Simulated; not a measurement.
**BeTe/HgS zinc blende (001) superlattice Be6Hg6S5Te7 on BeTe, with like interfaces (HgS held in this type, which need not be the stable form)**

A (001) superlattice of 6 double layers of BeTe and 6 of HgS (both in the zinc blende type), in-plane lattice that of BeTe; the last plane of HgS is replaced by that of BeTe, so both interfaces are alike; the cell holds Be6Te7Hg6S5 (HgS held in this type, which need not be the stable form).

These are PBE (plane waves to 420 eV, PAW) values and carry that method's errors. Spin–orbit coupling is left out; with elements this heavy it can move edges by tenths of an eV. Its k-point mesh 8×8×1, Fermi–Dirac width 0.01 eV.

The period is 37.06 Å. The in-plane lattice vector comes out as 4.005 Å and the strain of bulk HgS held on this lattice, in plane and along the normal comes out as -5.47 %, then +7.70 %. The PBE gap of the superlattice over the mesh and listed points off it comes out as under 0.05 eV, a closing that PBE's small gaps can cause.

```
CELL_PARAMETERS angstrom
      4.00514     0.00000     0.00000
      0.00000     4.00514     0.00000
      0.00000     0.00000    37.06242
ATOMIC_POSITIONS crystal
  Be 0.00000 0.00000 0.04719
  Te 0.50000 0.00000 0.08572
  Be 0.50000 0.50000 0.12392
  Te 0.00000 0.50000 0.16212
  Be 0.00000 0.00000 0.20031
  Te 0.50000 0.00000 0.23851
  Be 0.50000 0.50000 0.27670
  Te 0.00000 0.50000 0.31489
  Be 0.00000 0.00000 0.35309
  Te 0.50000 0.00000 0.39129
  Be 0.50000 0.50000 0.42983
  Te 0.00000 0.50000 0.46691
  Hg 0.00000 0.00000 0.52058
  S  0.50000 0.00000 0.56406
  Hg 0.50000 0.50000 0.60793
  S  0.00000 0.50000 0.65134
  Hg 0.00000 0.00000 0.69499
  S  0.50000 0.00000 0.73851
  Hg 0.50000 0.50000 0.78203
  S  0.00000 0.50000 0.82568
  Hg 0.00000 0.00000 0.86909
  S  0.50000 0.00000 0.91295
  Hg 0.50000 0.50000 0.95644
  Te 0.00000 0.50000 0.01011
```
